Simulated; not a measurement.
Structure of amorphous Si20O46 on hcp Ru (0001) (periodic cell): The frame is taken from a snapshot of dynamics held at 300 K (mean kinetic temperature of the stretch 324 K), run with the CHGNet potential and a short-range wall. O atoms were pushed apart under 1.9 Å during the dynamics, to hinder bonds among them. The film was packed at a set density and make-up, and crystal atoms are held in the hot stages. The stretch lasted under a few ps.

```xyz
114
Lattice="8.1642 0.0000 0.0000 0.0000 9.4272 0.0000 0.0000 0.0000 21.2195" Properties=species:S:1:pos:R:3 pbc="T T T"
Ru     1.3592     0.4695     0.1021
Ru     8.1425     3.0987     0.3467
Ru     1.2815     5.4756     0.3260
Ru     0.0092     7.7455     0.2855
Ru     4.1833     0.6601     0.2978
Ru     2.7917     3.0298     0.5029
Ru     4.1454     5.3389     0.2348
Ru     2.9125     7.6473     0.3307
Ru     6.8294     0.5865     0.2399
Ru     5.5065     2.8991     0.0407
Ru     6.7769     5.2682     0.3388
Ru     5.5026     7.5667     0.2170
Ru     8.1288     1.4423     2.2674
Ru     1.3404     4.0059     2.4662
Ru     8.0868     6.3617     2.4719
Ru     1.3948     8.6301     2.4272
Ru     2.7523     1.4918     2.3487
Ru     4.0567     3.8968     2.3943
Ru     2.7064     6.2679     2.3576
Ru     4.0926     8.6331     2.4301
Ru     5.3355     1.5735     2.3095
Ru     6.7192     3.8042     2.4622
Ru     5.3311     6.2512     2.5381
Ru     6.6473     8.6572     2.4497
Ru     1.1593     0.7858     4.6036
Ru     0.0113     3.0870     4.4580
Ru     1.4549     5.6499     4.6147
Ru     0.0065     7.8622     4.6634
Ru     3.9151     0.8494     4.7305
Ru     2.6807     3.2088     4.6330
Ru     4.0921     5.5819     4.6384
Ru     2.6279     8.0197     4.7182
Ru     6.7387     0.8741     4.4481
Ru     5.5147     3.2518     4.7772
Ru     6.7799     5.5428     4.7106
Ru     5.3832     7.8172     4.6140
Ru     0.0825     1.7928     6.8605
Ru     1.1891     4.1173     6.6059
Ru     8.0756     6.5302     6.8621
Ru     1.3633     8.7476     6.8701
Ru     2.6736     1.6463     6.8391
Ru     4.0511     4.1034     6.7335
Ru     2.6116     6.5261     6.8107
Ru     4.0637     8.8408     6.7293
Ru     5.4640     1.6408     6.7798
Ru     6.7542     4.2181     6.7863
Ru     5.3346     6.5652     6.9232
Ru     6.7446     8.9098     6.7339
Si     5.2437     7.2373    12.3884
Si     2.8120     0.3497    18.3257
Si     2.6577     1.3058    12.4929
Si     2.9428     3.9909    14.0612
Si     5.5450     1.8048    11.9261
Si     6.3139     0.0093    14.2377
Si     1.2195     8.4470    14.0556
Si     6.9329     7.7396     9.9885
Si     1.2049     0.4225     9.9253
Si     1.1704     6.5931    16.4019
Si     2.1461     6.3480    12.3330
Si     5.8946     4.4273    13.2507
Si     0.4958     5.1745     9.9981
Si     8.0963     8.4928    18.3155
Si     5.6279     3.6100    18.1129
Si     5.6115     0.6319    17.2492
Si     1.6731     2.6619    16.6762
Si     7.3927     2.6867     9.8078
Si     2.6523     4.8772    18.3942
Si     7.5416     4.0647    15.7709
O      0.0656     1.4091    20.2316
O      6.3810     1.5884    10.5196
O      5.0862     2.0803    17.6965
O      2.3432     6.1376    17.3952
O      2.4131     5.2308    19.9327
O      1.8307     7.5224    15.2868
O      5.8062     8.0047    11.0338
O      0.4093     1.7374     9.1895
O      0.0778     3.7776    10.6763
O      0.4593     5.2826    15.7080
O      5.4454     8.2106    13.6794
O      5.6652     0.5263    15.6637
O      5.4253     3.4434    12.0176
O      3.9255     2.4810     8.0549
O      6.1824     5.9120    12.6565
O      2.6136     2.8335    12.9643
O      2.2495     1.2046    17.0064
O      1.7962     3.5622    17.9677
O      0.0664     8.6975    10.0763
O      6.3322     1.3304    13.2891
O      8.1304     7.2850    17.2125
O      4.3097     9.1477    17.9406
O      2.6555     3.2503    15.4669
O      4.5184     4.3982    14.1252
O      1.1700     4.9716     8.5077
O      0.1295     2.6543    16.1898
O      7.9038     9.0474    14.4321
O      2.2469     0.2394    13.7181
O      7.1140     0.2859    17.8705
O      4.2895     4.5324    18.2226
O      7.3380     7.7842    19.5564
O      1.5827     5.8730    10.9230
O      2.0749     5.2302    13.5062
O      4.1477     1.0902    11.8736
O      2.9170     1.1489    19.7453
O      7.0248     3.9614    14.2483
O      1.1434     7.5211    12.7612
O      6.1963     7.9960     8.4994
O      6.3030     4.3024    16.8117
O      6.4666     3.5411    19.4252
O      2.3704     0.1245     8.8433
O      3.6926     6.8716    12.1475
O      7.2866     6.1536    10.0814
O      6.6847     3.4296     8.6921
O      1.4948     1.0109    11.3281
O      1.5833     8.6806    18.4581
```

The numbers are results of PBE, scalar-relativistic without spin-orbit coupling (plane waves to 420 eV, PAW), not measurements. Sampling: a 2×2×1 Γ-centred mesh; Fermi-Dirac width 0.1 eV; no spin polarisation.

Question: What static pressure (without the ions' kinetic part) does the frame have on this sampling and cutoff?

Answer: -0.92 GPa

Question: Give the DFT forces beside those of the CHGNet potential, and the mean absolute difference of the components.

Answer: 
```json
[
 {"atom": "Ru1", "Fx": "1.91", "Fy": "1.24", "Fz": "0.61", "Fx CHGNet": "0.91", "Fy CHGNet": "0.26", "Fz CHGNet": "0.60"},
 {"atom": "Ru2", "Fx": "0.68", "Fy": "-0.30", "Fz": "-0.49", "Fx CHGNet": "0.46", "Fy CHGNet": "-0.23", "Fz CHGNet": "0.05"},
 {"atom": "Ru3", "Fx": "0.09", "Fy": "-0.47", "Fz": "1.03", "Fx CHGNet": "-0.46", "Fy CHGNet": "-0.13", "Fz CHGNet": "0.41"},
 {"atom": "Ru4", "Fx": "-0.61", "Fy": "-0.61", "Fz": "0.37", "Fx CHGNet": "-0.03", "Fy CHGNet": "-0.18", "Fz CHGNet": "-0.15"},
 {"atom": "Ru5", "Fx": "-1.18", "Fy": "-0.22", "Fz": "-0.68", "Fx CHGNet": "-0.37", "Fy CHGNet": "-0.43", "Fz CHGNet": "-0.74"},
 {"atom": "Ru6", "Fx": "-0.68", "Fy": "0.31", "Fz": "-1.99", "Fx CHGNet": "-0.56", "Fy CHGNet": "0.12", "Fz CHGNet": "-0.61"},
 {"atom": "Ru7", "Fx": "-0.73", "Fy": "0.18", "Fz": "0.63", "Fx CHGNet": "0.23", "Fy CHGNet": "-0.07", "Fz CHGNet": "0.18"},
 {"atom": "Ru8", "Fx": "-1.00", "Fy": "1.29", "Fz": "0.07", "Fx CHGNet": "0.06", "Fy CHGNet": "0.36", "Fz CHGNet": "-0.02"},
 {"atom": "Ru9", "Fx": "-1.07", "Fy": "1.05", "Fz": "-0.12", "Fx CHGNet": "-0.38", "Fy CHGNet": "0.11", "Fz CHGNet": "-0.16"},
 {"atom": "Ru10", "Fx": "-0.05", "Fy": "1.50", "Fz": "0.84", "Fx CHGNet": "0.23", "Fy CHGNet": "0.62", "Fz CHGNet": "0.20"},
 {"atom": "Ru11", "Fx": "0.11", "Fy": "0.40", "Fz": "0.81", "Fx CHGNet": "-0.17", "Fy CHGNet": "0.27", "Fz CHGNet": "0.62"},
 {"atom": "Ru12", "Fx": "-0.05", "Fy": "1.58", "Fz": "0.87", "Fx CHGNet": "-0.35", "Fy CHGNet": "0.25", "Fz CHGNet": "0.66"},
 {"atom": "Ru13", "Fx": "0.35", "Fy": "0.31", "Fz": "1.18", "Fx CHGNet": "0.45", "Fy CHGNet": "0.28", "Fz CHGNet": "-0.05"},
 {"atom": "Ru14", "Fx": "-0.48", "Fy": "-0.51", "Fz": "-0.74", "Fx CHGNet": "-0.32", "Fy CHGNet": "-0.30", "Fz CHGNet": "-0.06"},
 {"atom": "Ru15", "Fx": "0.32", "Fy": "-1.24", "Fz": "-0.20", "Fx CHGNet": "-0.22", "Fy CHGNet": "-0.49", "Fz CHGNet": "-0.09"},
 {"atom": "Ru16", "Fx": "-0.37", "Fy": "-0.62", "Fz": "-0.81", "Fx CHGNet": "-0.49", "Fy CHGNet": "-0.17", "Fz CHGNet": "-0.15"},
 {"atom": "Ru17", "Fx": "-1.25", "Fy": "-0.57", "Fz": "1.20", "Fx CHGNet": "-1.12", "Fy CHGNet": "-0.19", "Fz CHGNet": "0.82"},
 {"atom": "Ru18", "Fx": "1.02", "Fy": "0.20", "Fz": "1.15", "Fx CHGNet": "0.73", "Fy CHGNet": "0.31", "Fz CHGNet": "0.69"},
 {"atom": "Ru19", "Fx": "0.02", "Fy": "-0.27", "Fz": "0.61", "Fx CHGNet": "-0.02", "Fy CHGNet": "-0.21", "Fz CHGNet": "0.35"},
 {"atom": "Ru20", "Fx": "-0.55", "Fy": "-0.54", "Fz": "-0.26", "Fx CHGNet": "-0.13", "Fy CHGNet": "-0.18", "Fz CHGNet": "0.26"},
 {"atom": "Ru21", "Fx": "1.01", "Fy": "-0.49", "Fz": "0.64", "Fx CHGNet": "0.40", "Fy CHGNet": "0.56", "Fz CHGNet": "0.80"},
 {"atom": "Ru22", "Fx": "0.17", "Fy": "0.96", "Fz": "-0.76", "Fx CHGNet": "0.05", "Fy CHGNet": "0.61", "Fz CHGNet": "-0.33"},
 {"atom": "Ru23", "Fx": "1.44", "Fy": "-0.67", "Fz": "-1.46", "Fx CHGNet": "0.70", "Fy CHGNet": "-0.26", "Fz CHGNet": "-0.90"},
 {"atom": "Ru24", "Fx": "1.81", "Fy": "-0.99", "Fz": "-0.34", "Fx CHGNet": "0.84", "Fy CHGNet": "-0.46", "Fz CHGNet": "-0.12"},
 {"atom": "Ru25", "Fx": "1.40", "Fy": "0.41", "Fz": "-0.07", "Fx CHGNet": "0.55", "Fy CHGNet": "0.40", "Fz CHGNet": "0.27"},
 {"atom": "Ru26", "Fx": "-0.71", "Fy": "0.74", "Fz": "1.45", "Fx CHGNet": "-0.16", "Fy CHGNet": "0.42", "Fz CHGNet": "0.46"},
 {"atom": "Ru27", "Fx": "-1.61", "Fy": "-0.10", "Fz": "-0.10", "Fx CHGNet": "-0.84", "Fy CHGNet": "-0.15", "Fz CHGNet": "0.27"},
 {"atom": "Ru28", "Fx": "-0.77", "Fy": "1.29", "Fz": "0.48", "Fx CHGNet": "-0.45", "Fy CHGNet": "0.32", "Fz CHGNet": "0.06"},
 {"atom": "Ru29", "Fx": "1.66", "Fy": "0.76", "Fz": "-1.31", "Fx CHGNet": "0.88", "Fy CHGNet": "0.50", "Fz CHGNet": "-0.70"},
 {"atom": "Ru30", "Fx": "0.31", "Fy": "-0.47", "Fz": "0.48", "Fx CHGNet": "0.31", "Fy CHGNet": "-0.48", "Fz CHGNet": "0.12"},
 {"atom": "Ru31", "Fx": "-1.01", "Fy": "-0.13", "Fz": "0.68", "Fx CHGNet": "-0.53", "Fy CHGNet": "-0.04", "Fz CHGNet": "0.44"},
 {"atom": "Ru32", "Fx": "0.64", "Fy": "-0.87", "Fz": "0.20", "Fx CHGNet": "0.54", "Fy CHGNet": "-0.59", "Fz CHGNet": "-0.41"},
 {"atom": "Ru33", "Fx": "-0.08", "Fy": "0.37", "Fz": "1.03", "Fx CHGNet": "-0.35", "Fy CHGNet": "-0.13", "Fz CHGNet": "0.53"},
 {"atom": "Ru34", "Fx": "-0.93", "Fy": "-0.17", "Fz": "-0.90", "Fx CHGNet": "-0.89", "Fy CHGNet": "-0.55", "Fz CHGNet": "-0.48"},
 {"atom": "Ru35", "Fx": "-0.13", "Fy": "1.01", "Fz": "-0.63", "Fx CHGNet": "0.38", "Fy CHGNet": "0.12", "Fz CHGNet": "-0.29"},
 {"atom": "Ru36", "Fx": "0.27", "Fy": "1.47", "Fz": "0.91", "Fx CHGNet": "0.34", "Fy CHGNet": "0.62", "Fz CHGNet": "0.57"},
 {"atom": "Ru37", "Fx": "-0.50", "Fy": "-0.74", "Fz": "-1.28", "Fx CHGNet": "-0.14", "Fy CHGNet": "-0.05", "Fz CHGNet": "-0.68"},
 {"atom": "Ru38", "Fx": "1.07", "Fy": "0.36", "Fz": "0.65", "Fx CHGNet": "0.27", "Fy CHGNet": "-0.06", "Fz CHGNet": "0.12"},
 {"atom": "Ru39", "Fx": "0.81", "Fy": "-1.04", "Fz": "-1.29", "Fx CHGNet": "0.19", "Fy CHGNet": "-0.16", "Fz CHGNet": "-0.63"},
 {"atom": "Ru40", "Fx": "-0.09", "Fy": "0.76", "Fz": "-0.52", "Fx CHGNet": "-0.08", "Fy CHGNet": "0.14", "Fz CHGNet": "0.13"},
 {"atom": "Ru41", "Fx": "-0.47", "Fy": "0.81", "Fz": "0.16", "Fx CHGNet": "-0.67", "Fy CHGNet": "0.02", "Fz CHGNet": "-0.36"},
 {"atom": "Ru42", "Fx": "-0.05", "Fy": "-0.70", "Fz": "0.40", "Fx CHGNet": "-0.27", "Fy CHGNet": "-0.01", "Fz CHGNet": "0.19"},
 {"atom": "Ru43", "Fx": "0.45", "Fy": "-1.18", "Fz": "-0.82", "Fx CHGNet": "0.33", "Fy CHGNet": "-0.29", "Fz CHGNet": "-0.44"},
 {"atom": "Ru44", "Fx": "-0.33", "Fy": "-1.26", "Fz": "-0.11", "Fx CHGNet": "0.04", "Fy CHGNet": "-0.45", "Fz CHGNet": "0.06"},
 {"atom": "Ru45", "Fx": "-1.04", "Fy": "1.07", "Fz": "0.36", "Fx CHGNet": "-0.03", "Fy CHGNet": "0.45", "Fz CHGNet": "-0.14"},
 {"atom": "Ru46", "Fx": "-0.25", "Fy": "-1.98", "Fz": "0.38", "Fx CHGNet": "-0.09", "Fy CHGNet": "-0.64", "Fz CHGNet": "0.51"},
 {"atom": "Ru47", "Fx": "0.59", "Fy": "-0.51", "Fz": "-0.85", "Fx CHGNet": "-0.03", "Fy CHGNet": "-0.39", "Fz CHGNet": "-0.44"},
 {"atom": "Ru48", "Fx": "0.07", "Fy": "-1.20", "Fz": "-0.76", "Fx CHGNet": "0.41", "Fy CHGNet": "0.00", "Fz CHGNet": "-0.30"},
 {"atom": "Si49", "Fx": "0.63", "Fy": "-0.26", "Fz": "-0.30", "Fx CHGNet": "0.63", "Fy CHGNet": "-0.25", "Fz CHGNet": "-0.39"},
 {"atom": "Si50", "Fx": "0.30", "Fy": "-0.13", "Fz": "-1.49", "Fx CHGNet": "0.17", "Fy CHGNet": "-0.14", "Fz CHGNet": "-0.89"},
 {"atom": "Si51", "Fx": "-1.44", "Fy": "-0.90", "Fz": "0.38", "Fx CHGNet": "-1.44", "Fy CHGNet": "-0.97", "Fz CHGNet": "0.38"},
 {"atom": "Si52", "Fx": "0.88", "Fy": "-0.93", "Fz": "0.08", "Fx CHGNet": "0.93", "Fy CHGNet": "-0.83", "Fz CHGNet": "0.07"},
 {"atom": "Si53", "Fx": "2.11", "Fy": "1.39", "Fz": "-0.30", "Fx CHGNet": "2.26", "Fy CHGNet": "1.48", "Fz CHGNet": "-0.33"},
 {"atom": "Si54", "Fx": "1.21", "Fy": "0.85", "Fz": "1.31", "Fx CHGNet": "1.18", "Fy CHGNet": "0.85", "Fz CHGNet": "1.18"},
 {"atom": "Si55", "Fx": "-0.30", "Fy": "1.11", "Fz": "1.41", "Fx CHGNet": "-0.33", "Fy CHGNet": "0.99", "Fz CHGNet": "1.32"},
 {"atom": "Si56", "Fx": "1.17", "Fy": "-0.51", "Fz": "-2.57", "Fx CHGNet": "1.25", "Fy CHGNet": "-0.68", "Fz CHGNet": "-2.56"},
 {"atom": "Si57", "Fx": "-1.33", "Fy": "0.09", "Fz": "-3.36", "Fx CHGNet": "-1.14", "Fy CHGNet": "-0.17", "Fz CHGNet": "-3.16"},
 {"atom": "Si58", "Fx": "-1.22", "Fy": "-0.98", "Fz": "0.19", "Fx CHGNet": "-1.04", "Fy CHGNet": "-1.00", "Fz CHGNet": "0.11"},
 {"atom": "Si59", "Fx": "0.84", "Fy": "-0.43", "Fz": "0.20", "Fx CHGNet": "0.82", "Fy CHGNet": "-0.36", "Fz CHGNet": "0.06"},
 {"atom": "Si60", "Fx": "-2.18", "Fy": "0.12", "Fz": "-0.55", "Fx CHGNet": "-1.98", "Fy CHGNet": "0.10", "Fz CHGNet": "-0.65"},
 {"atom": "Si61", "Fx": "-1.11", "Fy": "0.81", "Fz": "-0.69", "Fx CHGNet": "-0.98", "Fy CHGNet": "1.01", "Fz CHGNet": "-1.10"},
 {"atom": "Si62", "Fx": "0.25", "Fy": "-1.02", "Fz": "-0.41", "Fx CHGNet": "0.34", "Fy CHGNet": "-0.73", "Fz CHGNet": "-0.08"},
 {"atom": "Si63", "Fx": "-2.39", "Fy": "-0.36", "Fz": "-2.05", "Fx CHGNet": "-2.11", "Fy CHGNet": "-0.40", "Fz CHGNet": "-1.45"},
 {"atom": "Si64", "Fx": "-0.87", "Fy": "-1.03", "Fz": "1.84", "Fx CHGNet": "-0.80", "Fy CHGNet": "-1.01", "Fz CHGNet": "1.82"},
 {"atom": "Si65", "Fx": "1.21", "Fy": "-0.48", "Fz": "-2.08", "Fx CHGNet": "1.23", "Fy CHGNet": "-0.45", "Fz CHGNet": "-1.95"},
 {"atom": "Si66", "Fx": "0.91", "Fy": "-1.89", "Fz": "2.17", "Fx CHGNet": "0.61", "Fy CHGNet": "-1.63", "Fz CHGNet": "1.67"},
 {"atom": "Si67", "Fx": "2.55", "Fy": "-0.42", "Fz": "-1.75", "Fx CHGNet": "2.15", "Fy CHGNet": "-0.25", "Fz CHGNet": "-1.10"},
 {"atom": "Si68", "Fx": "-0.08", "Fy": "0.28", "Fz": "0.58", "Fx CHGNet": "-0.07", "Fy CHGNet": "0.23", "Fz CHGNet": "0.50"},
 {"atom": "O69", "Fx": "-0.55", "Fy": "0.27", "Fz": "0.73", "Fx CHGNet": "-0.29", "Fy CHGNet": "0.50", "Fz CHGNet": "-0.18"},
 {"atom": "O70", "Fx": "0.05", "Fy": "0.22", "Fz": "1.05", "Fx CHGNet": "-0.08", "Fy CHGNet": "0.05", "Fz CHGNet": "1.03"},
 {"atom": "O71", "Fx": "0.72", "Fy": "1.45", "Fz": "0.20", "Fx CHGNet": "0.61", "Fy CHGNet": "1.33", "Fz CHGNet": "0.08"},
 {"atom": "O72", "Fx": "0.70", "Fy": "-0.86", "Fz": "0.82", "Fx CHGNet": "0.73", "Fy CHGNet": "-0.69", "Fz CHGNet": "0.60"},
 {"atom": "O73", "Fx": "0.46", "Fy": "0.17", "Fz": "0.39", "Fx CHGNet": "0.06", "Fy CHGNet": "0.29", "Fz CHGNet": "0.14"},
 {"atom": "O74", "Fx": "0.04", "Fy": "1.43", "Fz": "-1.14", "Fx CHGNet": "0.05", "Fy CHGNet": "1.33", "Fz CHGNet": "-1.09"},
 {"atom": "O75", "Fx": "-1.75", "Fy": "0.30", "Fz": "2.58", "Fx CHGNet": "-1.85", "Fy CHGNet": "0.36", "Fz CHGNet": "2.49"},
 {"atom": "O76", "Fx": "0.35", "Fy": "-0.87", "Fz": "-1.05", "Fx CHGNet": "0.45", "Fy CHGNet": "-0.72", "Fz CHGNet": "-0.56"},
 {"atom": "O77", "Fx": "-0.33", "Fy": "-0.57", "Fz": "1.04", "Fx CHGNet": "-0.21", "Fy CHGNet": "-0.54", "Fz CHGNet": "1.17"},
 {"atom": "O78", "Fx": "-0.05", "Fy": "-0.06", "Fz": "0.47", "Fx CHGNet": "-0.10", "Fy CHGNet": "-0.02", "Fz CHGNet": "0.48"},
 {"atom": "O79", "Fx": "-0.46", "Fy": "-0.28", "Fz": "-0.31", "Fx CHGNet": "-0.47", "Fy CHGNet": "-0.28", "Fz CHGNet": "-0.28"},
 {"atom": "O80", "Fx": "0.27", "Fy": "-0.77", "Fz": "-1.49", "Fx CHGNet": "0.24", "Fy CHGNet": "-0.74", "Fz CHGNet": "-1.39"},
 {"atom": "O81", "Fx": "0.94", "Fy": "-0.20", "Fz": "0.06", "Fx CHGNet": "0.82", "Fy CHGNet": "-0.25", "Fz CHGNet": "0.05"},
 {"atom": "O82", "Fx": "0.76", "Fy": "0.26", "Fz": "-0.57", "Fx CHGNet": "0.41", "Fy CHGNet": "0.35", "Fz CHGNet": "-0.18"},
 {"atom": "O83", "Fx": "-0.36", "Fy": "0.36", "Fz": "0.02", "Fx CHGNet": "-0.38", "Fy CHGNet": "0.37", "Fz CHGNet": "0.05"},
 {"atom": "O84", "Fx": "-0.23", "Fy": "-0.39", "Fz": "-0.46", "Fx CHGNet": "-0.28", "Fy CHGNet": "-0.33", "Fz CHGNet": "-0.49"},
 {"atom": "O85", "Fx": "0.30", "Fy": "-0.61", "Fz": "0.77", "Fx CHGNet": "0.34", "Fy CHGNet": "-0.64", "Fz CHGNet": "0.60"},
 {"atom": "O86", "Fx": "-0.10", "Fy": "1.34", "Fz": "1.63", "Fx CHGNet": "-0.15", "Fy CHGNet": "1.07", "Fz CHGNet": "1.41"},
 {"atom": "O87", "Fx": "0.16", "Fy": "-0.46", "Fz": "0.22", "Fx CHGNet": "0.15", "Fy CHGNet": "-0.42", "Fz CHGNet": "0.31"},
 {"atom": "O88", "Fx": "-0.32", "Fy": "-0.29", "Fz": "-0.87", "Fx CHGNet": "-0.29", "Fy CHGNet": "-0.27", "Fz CHGNet": "-0.81"},
 {"atom": "O89", "Fx": "-0.78", "Fy": "0.43", "Fz": "-0.47", "Fx CHGNet": "-0.84", "Fy CHGNet": "0.26", "Fz CHGNet": "-0.53"},
 {"atom": "O90", "Fx": "0.36", "Fy": "0.34", "Fz": "-0.56", "Fx CHGNet": "0.59", "Fy CHGNet": "0.22", "Fz CHGNet": "-0.76"},
 {"atom": "O91", "Fx": "-0.82", "Fy": "0.43", "Fz": "0.81", "Fx CHGNet": "-0.90", "Fy CHGNet": "0.39", "Fz CHGNet": "0.85"},
 {"atom": "O92", "Fx": "-0.74", "Fy": "0.51", "Fz": "0.44", "Fx CHGNet": "-0.75", "Fy CHGNet": "0.52", "Fz CHGNet": "0.46"},
 {"atom": "O93", "Fx": "-0.34", "Fy": "0.49", "Fz": "0.02", "Fx CHGNet": "-0.22", "Fy CHGNet": "0.16", "Fz CHGNet": "0.74"},
 {"atom": "O94", "Fx": "-0.45", "Fy": "0.29", "Fz": "-0.41", "Fx CHGNet": "-0.49", "Fy CHGNet": "0.32", "Fz CHGNet": "-0.36"},
 {"atom": "O95", "Fx": "-0.06", "Fy": "-0.44", "Fz": "-0.02", "Fx CHGNet": "-0.11", "Fy CHGNet": "-0.40", "Fz CHGNet": "0.00"},
 {"atom": "O96", "Fx": "0.74", "Fy": "0.96", "Fz": "-0.60", "Fx CHGNet": "0.72", "Fy CHGNet": "0.96", "Fz CHGNet": "-0.59"},
 {"atom": "O97", "Fx": "-0.60", "Fy": "0.20", "Fz": "-0.59", "Fx CHGNet": "-0.54", "Fy CHGNet": "0.31", "Fz CHGNet": "-0.62"},
 {"atom": "O98", "Fx": "-1.89", "Fy": "0.52", "Fz": "0.70", "Fx CHGNet": "-1.62", "Fy CHGNet": "0.46", "Fz CHGNet": "0.42"},
 {"atom": "O99", "Fx": "0.30", "Fy": "-0.13", "Fz": "1.97", "Fx CHGNet": "0.44", "Fy CHGNet": "-0.02", "Fz CHGNet": "1.03"},
 {"atom": "O100", "Fx": "1.15", "Fy": "-0.01", "Fz": "-0.09", "Fx CHGNet": "1.09", "Fy CHGNet": "-0.01", "Fz CHGNet": "0.02"},
 {"atom": "O101", "Fx": "-0.01", "Fy": "0.24", "Fz": "-0.02", "Fx CHGNet": "-0.06", "Fy CHGNet": "0.22", "Fz CHGNet": "0.02"},
 {"atom": "O102", "Fx": "-1.84", "Fy": "-1.34", "Fz": "-0.22", "Fx CHGNet": "-1.83", "Fy CHGNet": "-1.31", "Fz CHGNet": "-0.31"},
 {"atom": "O103", "Fx": "-0.10", "Fy": "-0.08", "Fz": "1.16", "Fx CHGNet": "-0.14", "Fy CHGNet": "0.14", "Fz CHGNet": "0.00"},
 {"atom": "O104", "Fx": "0.87", "Fy": "-0.54", "Fz": "-0.11", "Fx CHGNet": "0.92", "Fy CHGNet": "-0.57", "Fz CHGNet": "-0.05"},
 {"atom": "O105", "Fx": "-0.55", "Fy": "0.13", "Fz": "-0.58", "Fx CHGNet": "-0.54", "Fy CHGNet": "0.11", "Fz CHGNet": "-0.51"},
 {"atom": "O106", "Fx": "-0.04", "Fy": "-0.35", "Fz": "-0.08", "Fx CHGNet": "0.01", "Fy CHGNet": "-0.07", "Fz CHGNet": "0.44"},
 {"atom": "O107", "Fx": "1.39", "Fy": "0.07", "Fz": "-0.76", "Fx CHGNet": "1.30", "Fy CHGNet": "0.14", "Fz CHGNet": "-0.83"},
 {"atom": "O108", "Fx": "0.90", "Fy": "0.03", "Fz": "2.64", "Fx CHGNet": "0.83", "Fy CHGNet": "-0.05", "Fz CHGNet": "1.59"},
 {"atom": "O109", "Fx": "-0.21", "Fy": "-0.76", "Fz": "-0.73", "Fx CHGNet": "0.00", "Fy CHGNet": "-0.51", "Fz CHGNet": "0.11"},
 {"atom": "O110", "Fx": "-0.42", "Fy": "0.00", "Fz": "0.06", "Fx CHGNet": "-0.38", "Fy CHGNet": "-0.02", "Fz CHGNet": "0.13"},
 {"atom": "O111", "Fx": "1.40", "Fy": "-0.55", "Fz": "-0.69", "Fx CHGNet": "1.16", "Fy CHGNet": "-0.56", "Fz CHGNet": "-0.40"},
 {"atom": "O112", "Fx": "-2.08", "Fy": "2.16", "Fz": "-3.17", "Fx CHGNet": "-1.84", "Fy CHGNet": "1.78", "Fz CHGNet": "-2.61"},
 {"atom": "O113", "Fx": "2.02", "Fy": "0.91", "Fz": "3.17", "Fx CHGNet": "1.98", "Fy CHGNet": "1.03", "Fz CHGNet": "3.28"},
 {"atom": "O114", "Fx": "-0.23", "Fy": "0.51", "Fz": "0.69", "Fx CHGNet": "-0.35", "Fy CHGNet": "0.49", "Fz CHGNet": "0.43"}
]
```
(forces in eV/Å)
Mean absolute difference 0.278 eV/Å against an r.m.s. DFT component of 0.95 eV/Å.
